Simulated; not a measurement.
Consider InP in the zinc blende structure (space group F-43m, No. 216).

```cif
data_InP
_chemical_formula_sum 'P1 In1'
_space_group_name_H-M_alt 'P 1'
_space_group_IT_number 1
_cell_length_a 4.17689
_cell_length_b 4.17689
_cell_length_c 4.17689
_cell_angle_alpha 60.000
_cell_angle_beta 60.000
_cell_angle_gamma 60.000
loop_
_space_group_symop_operation_xyz
  'x, y, z'
loop_
_atom_site_label
_atom_site_type_symbol
_atom_site_fract_x
_atom_site_fract_y
_atom_site_fract_z
_atom_site_occupancy
P1 P 0.75000 0.75000 0.75000 1
In1 In 0.00000 0.00000 0.00000 1
```

The other end (x = 1) is AlP in the zinc blende structure (space group F-43m, No. 216): 20.56 Å³/atom, gap 1.93 eV.

Method: r2SCAN, PAW, 500 eV (no SOC).

Before the change:

| Item | Value |
|---|---|
| Electron mass | 0.074 mₑ (at Γ) |
| Valence-band top at Γ | 0.00, 0.00, 0.00 eV |
| Gap character | direct at Γ |
| Band gap | 1.03 eV |

Perturbation: a fraction x = 0.75 of the In sites is given to Al, ordered in a cell of 8 atoms (starting symmetry Amm2) and fully relaxed.

Starting cell:

```
Al3InP4
1.0
    0.00000    -2.79604    -2.79604
   -5.59207     2.79604    -2.79604
    5.59207     2.79604    -2.79604
P Al In
4 3 1
Cartesian
 -1.39802   1.39802  -4.19406
  1.39802   1.39802  -6.99009
  1.39802  -1.39802  -4.19406
  4.19406   1.39802  -4.19406
  0.00000   0.00000   0.00000
  2.79604   0.00000  -2.79604
  2.79604   2.79604  -5.59207
  0.00000   2.79604  -2.79604
```

Estimate the effect on the mixing energy, electron mass, valence-band top at Γ, gap character and band gap.

The mixing energy amounts to +18 meV/atom; the electron mass becomes 0.36 mₑ along a, 0.41 mₑ along b, 0.25 mₑ along c (at T) (base: 0.074 mₑ (at Γ)); the valence-band top at Γ (three highest levels, from the VBM) goes from 0.00, 0.00, 0.00 eV to 0.00, -0.16, -0.20 eV; the gap character (in this cell's own zone, which can be folded) changes from direct at Γ to indirect, Γ → T; the band gap goes up by 0.67 eV, from 1.03 eV to 1.70 eV.

These are small ordered cells, not random alloys; other orderings at the same x differ. Masses are band curvatures over ±0.01 Å⁻¹ around the edge; for the alloy, a, b and c are the axes of the conventional orthorhombic cell (3.94, 7.90 and 11.17 Å), not the vectors of the primitive starting cell. Stability against distortions was not tested. k-point labels follow each cell's own Brillouin zone.
